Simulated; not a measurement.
Start of a relaxation of (Ga,In)P alloy cell GaIn7P8 (zinc blende start), prepared with a machine-learned potential:

```yaml
crystal:
  lattice:
    - [0.00000, 5.89349, 5.89349]
    - [5.89349, 0.00000, 5.89349]
    - [5.89349, 5.89349, 0.00000]
  atoms:
    - { symbol: In, position: [0.00000, 0.00000, 0.00000] }
    - { symbol: In, position: [0.99713, 0.99713, 0.50287] }
    - { symbol: In, position: [0.99713, 0.50287, 0.99713] }
    - { symbol: In, position: [0.99713, 0.50287, 0.50287] }
    - { symbol: In, position: [0.50287, 0.99713, 0.99713] }
    - { symbol: In, position: [0.50287, 0.99713, 0.50287] }
    - { symbol: In, position: [0.50287, 0.50287, 0.99713] }
    - { symbol: Ga, position: [0.50000, 0.50000, 0.50000] }
    - { symbol: P, position: [0.12520, 0.12520, 0.12520] }
    - { symbol: P, position: [0.12520, 0.12520, 0.62440] }
    - { symbol: P, position: [0.12520, 0.62440, 0.12520] }
    - { symbol: P, position: [0.14460, 0.61847, 0.61847] }
    - { symbol: P, position: [0.62440, 0.12520, 0.12520] }
    - { symbol: P, position: [0.61847, 0.14460, 0.61847] }
    - { symbol: P, position: [0.61847, 0.61847, 0.14460] }
    - { symbol: P, position: [0.61847, 0.61847, 0.61847] }
```

Method: PBE (plane waves to 420 eV, PAW). Scalar-relativistic, without spin–orbit coupling. Its k-point mesh 4×4×4, Fermi–Dirac width 0.01 eV.

Held fixed: nothing of the cell; free forces relaxed under 0.03 eV/Å.

Question: What does it relax into, and how much energy is released?

Answer: The energy falls by 0.042 eV, and the end has space group F-43m, which the start had and the run cannot lower.

```yaml
crystal:
  lattice:
    - [0.00000, 5.90236, 5.90236]
    - [5.90236, 0.00000, 5.90236]
    - [5.90236, 5.90236, 0.00000]
  atoms:
    - { symbol: In, position: [0.00000, 0.00000, 0.00000] }
    - { symbol: In, position: [0.99975, 0.99975, 0.50025] }
    - { symbol: In, position: [0.99975, 0.50025, 0.99975] }
    - { symbol: In, position: [0.99975, 0.50025, 0.50025] }
    - { symbol: In, position: [0.50025, 0.99975, 0.99975] }
    - { symbol: In, position: [0.50025, 0.99975, 0.50025] }
    - { symbol: In, position: [0.50025, 0.50025, 0.99975] }
    - { symbol: Ga, position: [0.50000, 0.50000, 0.50000] }
    - { symbol: P, position: [0.12493, 0.12493, 0.12493] }
    - { symbol: P, position: [0.12493, 0.12493, 0.62521] }
    - { symbol: P, position: [0.12493, 0.62521, 0.12493] }
    - { symbol: P, position: [0.14106, 0.61965, 0.61965] }
    - { symbol: P, position: [0.62521, 0.12493, 0.12493] }
    - { symbol: P, position: [0.61965, 0.14106, 0.61965] }
    - { symbol: P, position: [0.61965, 0.61965, 0.14106] }
    - { symbol: P, position: [0.61965, 0.61965, 0.61965] }
```
